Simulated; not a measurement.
Unnamed-code run on Mg2Pd (I4/mmm, 3 atoms in the cell): self-consistent single point.

Level of theory: PBEsol, PAW files made with PBE (plane waves; the unnamed code).

```
CELL_PARAMETERS angstrom
     -1.60804     1.60804     5.00282
      1.60804    -1.60804     5.00282
      1.60804     1.60804    -5.00282
ATOMIC_POSITIONS crystal
  Mg 0.64722 0.64722 0.00000
  Mg 0.35278 0.35278 0.00000
  Pd 0.00000 0.00000 0.00000
```

Reference input (self-consistent single point, DFT, LDA (PW92), plane waves, PAW files made with PBE): kpoints.mp_grid.grid = 12 12 12; hamiltonian.xc = lda; hamiltonian.pseudopotentials = {kind: paw} (an earlier, softer set of the program's PAW files); scf.occupations.method = fermi_dirac; scf.occupations.width = 0.1 eV. This run's input differs from it in these lines:

Unnamed-code input:
```diff
@@ -13,3 +13,3 @@
 hamiltonian:
-  xc: lda
+  xc: pbesol
   pseudopotentials: { paw: { folder: ./paw }, kind: paw }
```

Output, abridged:

```
SCF iter   1: F=—  HF=-10743.557410 eV  |F-HF|=—  |Δ(HF+E_count)|=         —  Δρ=3.14e-1  dr2=8.81e1  ethr=3.10e-3  ⟨swp⟩=5.2  Hψ=15860  notcnv=0
all-band conjugate gradients solve this SCF's bands
preconditioner: auto → Kerker (q_TF=auto, 2.591 Å⁻¹)
SCF iter   2: F=—  HF=-10734.063013 eV  |F-HF|=—  |Δ(HF+E_count)|=    9.49e0  Δρ=1.10e-1  dr2=1.31e1  ethr=3.10e-3  ⟨swp⟩=3.1  Hψ=9366  notcnv=0
   [... lines left out ...]
SCF iter   6: F=—  HF=-10732.319188 eV  |F-HF|=—  |Δ(HF+E_count)|=   2.15e-3  Δρ=6.05e-4  dr2=2.59e-4  ethr=2.06e-5  ⟨swp⟩=2.3  Hψ=4760  notcnv=0
SCF iter   7: F=—  HF=-10732.319127 eV  |F-HF|=—  |Δ(HF+E_count)|=   6.09e-5  Δρ=1.85e-4  dr2=1.76e-5  ethr=6.82e-7  ⟨swp⟩=2.9  Hψ=6866  notcnv=0
SCF iter   8: F=—  HF=-10732.319121 eV  |F-HF|=—  |Δ(HF+E_count)|=   5.92e-6  Δρ=6.01e-5  dr2=1.59e-6  ethr=4.62e-8  ⟨swp⟩=2.0  Hψ=5080  notcnv=0
SCF iter   9: F=-10732.319121 eV  HF=-10732.319121 eV  |F-HF|=6.55e-9  |Δ(HF+E_count)|=   1.53e-7  Δρ=7.99e-6  dr2=2.67e-8  ethr=2.63e-10  ⟨swp⟩=4.6  Hψ=18433  notcnv=0
SCF 1 converged in 9 iterations: F = -10732.319121 eV  dr2 = 2.67e-8
Free energy (F): -10732.319121 eV
Internal energy: -10732.288015 eV  (E = F + TS)
E sigma→0 (E₀):  -10732.303568 eV
Entropy (-TS):   -0.031106 eV (-10.369 meV/atom)
Fermi energy:    10.744629 eV
--- Forces (eV/Å), atoms counted from 1 ---
  atom   1  Mg    -0.00000000    -0.00000000     0.00122724
  atom   2  Mg     0.00000000    -0.00000000    -0.00122724
  atom   3  Pd     0.00000000     0.00000000     0.00000000
--- Stress (GPa, compression-positive) ---
        1.294809       0.000000       0.000000
        0.000000       1.294809      -0.000000
        0.000000       0.000000       1.146377
  P = ⅓ Tr σ = 1.2453 GPa (12.453 kbar)
  The stress holds the Pulay correction. Without it, at fixed plane waves, as pw.x and ABINIT print it: P = 1.2271 GPa
```

The run converged in 9 iterations. Against the reference run the pressure goes from -1.93 to 1.25 GPa and the largest force goes from 0.141 to 0.001 eV/Å.

The starting cell comes from a database of computed structures (which also holds hypothetical and non-ambient phases and stackings), without a prior relaxation at this level. Its lattice was rescaled by a random factor within 2.5 % of one. Spin polarisation is off. The unnamed code's pressure includes its estimate of the finite-basis (Pulay) stress.
